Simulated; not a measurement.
Take GaSe in the beta-GaS type structure (space group P6_3/mmc, No. 194; a = 3.7049 Å, c = 15.5079 Å; layered, stacked along the Cartesian z axis) as the base.

One thing is altered: cell and atoms relaxed at a pressure of 9 GPa.

Levels (PAW, earlier PAW set): PBEsol-D3(BJ) (420 eV, no spin-orbit coupling); r2SCAN (500 eV, no SOC).

The geometry is relaxed with PBEsol-D3(BJ).

| Property | Value |
|---|---|
| PBEsol-D3(BJ) smallest direct gap | 1.58 eV |
| PBEsol-D3(BJ) band gap | 0.21 eV |
| PBEsol-D3(BJ) width of the top valence band | 2.65 eV |

With r2SCAN at the same geometry, the smallest direct gap increases by 0.67 eV to 2.25 eV; the band gap rises by 0.30 eV (0.21 eV → 0.51 eV); the width of the top valence band increases by 0.12 eV (2.65 eV → 2.77 eV).

Single points use the geometry relaxed with PBEsol-D3(BJ). Their cutoffs differ, which shifts pressures a little. Load acts through the strain it causes; cell and atoms are relaxed under it. No phonon test of stability was made. Competing high-pressure phases were not computed. The zero or small gap of GaSe under pressure 9 GPa can change with the level of theory.
